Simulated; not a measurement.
This input is the reference run, SrTiO₃ in the cubic perovskite structure (space group Pm-3m, No. 221), computed with PBE (plane waves to 420 eV, PAW, no spin-orbit coupling):

Input:
```yaml
crystal:
  lattice:
    - [3.9364167579, 0, 0]
    - [0, 3.9364167579, 0]
    - [0, 0, 3.9364167579]
  atoms:
    - { symbol: Sr, position: [0, 0, 0] }
    - { symbol: Ti, position: [0.5, 0.5, 0.5] }
    - { symbol: O, position: [0.5, 0, 0.5] }
    - { symbol: O, position: [0, 0.5, 0.5] }
    - { symbol: O, position: [0.5, 0.5, 0] }
basis: { ecutwfc: 420, ecutrho_ratio: 4, xc_grid: 2, fft_grid_basis: typed }
kpoints: { mp_grid: { grid: [8, 8, 8] } }
hamiltonian:
  xc: pbe
  dispersion: none
  pseudopotentials: { kind: paw }
scf: { occupations: { method: fermi_dirac, width: 0.05 }, convergence: { dr2_threshold: 0.0000000005 } }
output: { forces: true, stress: true }
checkpoint: { write: state.ck, write_every: 1000 }
```

Task: Write the input for this change: tensile biaxial strain of 1.80 % in the plane normal to [001], as in epitaxy on a mismatched substrate; the out-of-plane cell vector and the atoms relax.

Result: 
Input:
```yaml
crystal:
  lattice:
    - [4.0072722595, 0, 0]
    - [0, 4.0072722595, 0]
    - [0, 0, 3.9009890071]
  atoms:
    - { symbol: Sr, position: [0, 0, 0] }
    - { symbol: Ti, position: [0.5, 0.5, 0.5] }
    - { symbol: O, position: [0.5, 0, 0.5] }
    - { symbol: O, position: [0, 0.5, 0.5] }
    - { symbol: O, position: [0.5, 0.5, 0] }
basis: { ecutwfc: 420, ecutrho_ratio: 4, xc_grid: 2, fft_grid_basis: typed }
kpoints: { mp_grid: { grid: [8, 8, 8] } }
hamiltonian:
  xc: pbe
  dispersion: none
  pseudopotentials: { kind: paw }
scf: { occupations: { method: fermi_dirac, width: 0.05 } }
relax: { f_tol: 0.005, max_steps: 50, cell: { stress_tol: 0.01, fix: [a, b, gamma] } }
output: { forces: true, stress: true }
checkpoint: { write: state.ck, write_every: 1000 }
```
This is the input that was run; other choices of cell and start would serve too.

No phonon test of stability was made. The final runs are not spin-polarised. Many cubic perovskites are stable only at high temperature; tilts and polar distortions were not tested.
